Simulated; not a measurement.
Ru vacancy (V_Ru) in RuAl (Pm-3m) (start: the Ru site; 54-site cell, 4×4×4 shifted sampling), charge 0. Computed with PBE, PAW (plane waves to 420 eV).

- total energy of the defect cell: -167390.9553 eV
- total energy of the perfect cell: -173271.3594 eV
- μ(Ru) in hcp Ru, atoms added −1: -5878.6879 eV
- Δμ(Ru), Ru-rich: 0.000 eV

### Question
Work out the formation energy.

### Answer
E_f = E(defect) − E(perfect) − Σ n μ = 5880.404 − (5878.688) = 1.72 eV.
